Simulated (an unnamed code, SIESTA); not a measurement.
A SIESTA input for a self-consistent single point of Mg7Cu (P-6m2, 8 atoms in the cell) (DFT, GGA PBEsol, numerical atomic orbitals DZP, PseudoDojo PBEsol standard norm-conserving potentials (rewritten from UPF to PSML)):

```
# files in the folder: Mg.psml Cu.psml (PseudoDojo PBEsol standard)
SystemName  Mg7Cu
SystemLabel mg7cu

NumberOfAtoms                8
NumberOfSpecies              2
%block ChemicalSpeciesLabel
  1 12 Mg
  2 29 Cu
%endblock ChemicalSpeciesLabel
LatticeConstant              1.0 Ang
%block LatticeVectors
     6.072776000    0.000000000    0.000000000
    -3.036388000    5.259178000    0.000000000
     0.000000000    0.000000000    4.910486000
%endblock LatticeVectors
AtomicCoordinatesFormat      ScaledCartesian
%block AtomicCoordinatesAndAtomicSpecies
     0.000003036    1.745273997    0.000000000  1
    -1.524931745    4.386538372    0.000000000  1
     1.524937818    4.386538372    0.000000000  1
     4.507338839    2.602309644    2.455243000  1
     3.036391036    0.054553453    2.455243000  1
     1.565443234    2.602309644    2.455243000  1
     0.000000000    0.000000000    2.455243000  1
     3.036391036    1.753057580    0.000000000  2
%endblock AtomicCoordinatesAndAtomicSpecies

XC.functional                GGA
XC.authors                   PBEsol
PAO.BasisSize                DZP
PAO.EnergyShift              0.01 Ry
MeshCutoff                   400 Ry
%block kgrid.MonkhorstPack
    4   0   0  0.0
    0   4   0  0.0
    0   0   5  0.0
%endblock kgrid.MonkhorstPack
OccupationFunction           MP
OccupationMPOrder            0
ElectronicTemperature        1160.45 K

MaxSCFIterations             150
SCF.Mixer.Method             Broyden
SCF.Mixer.Weight             0.2
SCF.Mixer.History            8
SCF.DM.Tolerance             1.0E-04
Diag.ParallelOverK           true
WriteForces                  true
Charge.Mulliken              end
```

Q: Give the unnamed-code input for the same structure, mesh, smearing and functional.

A: This is the input that was run; spellings and numerical settings could be chosen otherwise.

Unnamed-code input:
```yaml
crystal:
  lattice:
    - [6.072776, 0.000000, 0.000000]
    - [-3.036388, 5.259178, 0.000000]
    - [0.000000, 0.000000, 4.910486]
  atoms:
    - { symbol: Mg, position: [0.165927, 0.331853, 0.000000] }
    - { symbol: Mg, position: [0.165927, 0.834073, 0.000000] }
    - { symbol: Mg, position: [0.668147, 0.834073, 0.000000] }
    - { symbol: Mg, position: [0.989627, 0.494813, 0.500000] }
    - { symbol: Mg, position: [0.505187, 0.010373, 0.500000] }
    - { symbol: Mg, position: [0.505187, 0.494813, 0.500000] }
    - { symbol: Mg, position: [0.000000, 0.000000, 0.500000] }
    - { symbol: Cu, position: [0.666667, 0.333333, 0.000000] }
kpoints:
  mp_grid: { grid: [4, 4, 5] }
hamiltonian:
  xc: pbesol
  pseudopotentials: { paw: { folder: ./paw }, kind: paw }
scf:
  occupations: { method: gaussian, width: 0.1 }
output:
  forces: true
  eigenvalues: true
  stress: true
```

Basis settings and potentials, where a program has them, do not carry over. This input uses DFT, PBEsol, plane waves, PAW files made with PBE.

The starting cell comes from a database of computed structures (which also holds hypothetical and non-ambient phases and stackings), without a prior relaxation at this level. For this run, on top of that: lattice scaled by 0.98.
